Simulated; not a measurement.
## Mg2Ge, pressure series

Take Mg$_{2}$Ge in the anti-fluorite structure (space group Fm-3m, No. 225; a = 6.367 Å) as the base.

Cell and atoms are relaxed at each pressure.

Method: r2SCAN/PAW, Γ-centred 9×9×9 k-mesh, spin-orbit coupling left out. This mesh misses the X point, where the conduction band has its minimum, so gaps read on it are upper bounds to the functional's true indirect gap; the trend with pressure is more reliable than the absolute values.

Notes on the quantities. enthalpy: H = E + PV relative to the base's energy.

| variant | band gap | enthalpy | density |
|---|---|---|---|
| base | 0.44 eV | – | 3.12 g/cm³ |
| pressure −2 GPa | 0.47 eV | -0.27 eV/atom | 3.00 g/cm³ |
| pressure −1 GPa | 0.45 eV | -0.14 eV/atom | 3.06 g/cm³ |
| pressure 0.3 GPa | 0.43 eV | +0.04 eV/atom | 3.14 g/cm³ |
| pressure 0.7 GPa | 0.43 eV | +0.09 eV/atom | 3.16 g/cm³ |
| pressure 1.5 GPa | 0.42 eV | +0.20 eV/atom | 3.20 g/cm³ |
| pressure 3 GPa | 0.40 eV | +0.39 eV/atom | 3.28 g/cm³ |
| pressure 5 GPa | 0.37 eV | +0.64 eV/atom | 3.37 g/cm³ |
| pressure 7.5 GPa | 0.34 eV | +0.95 eV/atom | 3.48 g/cm³ |
| pressure 10 GPa | [?] | +1.25 eV/atom | [?] |

Q: Fill in the withheld entries from the trend.

A: 
- pressure 10 GPa, band gap: 0.32 eV
- pressure 10 GPa, density: 3.58 g/cm³

Load acts through the strain it causes; cell and atoms are relaxed under it. Whether these cells are dynamically stable was not tested. Competing high-pressure phases were not computed.
